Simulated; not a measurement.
Effect of isotropic strain +5.61 % on Zr2Ni

Start from Zr2Ni (space group I4/mcm, No. 140; a = 6.4226 Å, c = 5.1460 Å; non-magnetic).

It is then changed as follows: an isotropic linear strain of +5.61 %, atoms relaxed at fixed cell.

Computed with plane-wave PAW DFT at the PBEsol level (unnamed code 420 eV), no SOC. Γ-centred 12×12×12 mesh, Fermi–Dirac width 0.05 eV.

| quantity | base | changed | shift |
|---|---|---|---|
| volume per atom | 17.69 Å³ | 20.84 Å³ | +3.15 Å³ |
| space group | I4/mcm (No. 140) | I4/mcm (No. 140) | – |
| shortest interatomic distance | 257.3 pm | 271.7 pm | +14.4 pm |
| energy relative to the base (free energy F) | 0 meV/atom | +174 meV/atom | +174 meV/atom |
| pressure (mean of the normal stresses, compression positive) | 0.0 GPa | -15.5 GPa | -15.5 GPa |
| band gap | zero | zero | – |
| largest internal atomic displacement | – | 0.032 Å | – |

Stability against distortions was not tested. Starting moments died away, wholly or in part, for the base; another magnetic solution may exist. The final runs are not spin-polarised.
